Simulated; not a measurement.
Hf₂O₃ (model structure, P-4m2, No. 115, 5 atoms in the cell) was calculated with r²SCAN (PAW).

Run with plane-wave cutoff 560 eV, 16×16×12 k mesh (along the axes of the cell as run), Fermi–Dirac smearing 0.05 eV, scalar-relativistic PAW data made under PBE.

Cell (relaxed at this level):

```
Hf2O3
1.0
    3.54391     0.00000     0.00000
    0.00000     3.54391     0.00000
    0.00000     0.00000     5.01019
Hf O
2 3
Cartesian
  1.77195   0.00000   3.75662
  0.00000   1.77195   1.25357
  0.00000   0.00000   0.00000
  1.77195   1.77195   0.00000
  0.00000   0.00000   2.50509
```

Question: Predict the band gap, smallest direct gap on the k points sampled and Γ–Γ gap.

Answer: 
- band gap: 0.06 eV (under three smearing widths, so not firm)
- smallest direct gap on the k points sampled: 0.48 eV
- Γ–Γ gap: 3.30 eV

Note: the relaxation could raise the start's symmetry but not lower it, so the cell can be a saddle point.

Spin–orbit coupling is not included; it can close the smallest gap of 0.06 eV.

A model structure was made by putting elements into a prototype or built by hand; it is no filed structure, need not be a known phase, and can be a saddle point held by its symmetry.
